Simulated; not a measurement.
**SiH4 on monolayer 1H MoS2, one in a 3x3 cell, started at the site 'over Mo at depth 1.6 Å'**

Host crystal: monolayer 1H MoS2, with a band gap (PBE, scalar-relativistic without spin-orbit coupling).

Calculation: PBE with D3(BJ) dispersion (plane waves to 420 eV, PAW).

Slab: 32 atoms; k 2x2x1, smearing 0.01 eV, dipole-corrected; 1 atoms held, the rest relaxed; no symmetry held; no spin, no spin-orbit, no U. At the end no host atom lies within bonding distance. In D3-corrected PBE it is, or lies within 0.03 eV of, the lowest of the starts that converged.

adsorption energy against SiH4(g): -0.23 eV
change of the step from the bottom to the top vacuum level, against the clean slab: -0.031 eV
energy released by relaxation: 0.41 eV
height of the binding atom over the mean of the host atoms within 0.3 Å of the top one: 3.404 Å
nearest host atoms of the binding atom: S at 3.87 Å, S at 3.87 Å, S at 3.87 Å
largest move of a host atom: 0.01 Å
cost: about 10 core-minutes (a rough figure)

A negative adsorption energy means that the adsorbate is more stable on the surface than in its reference.
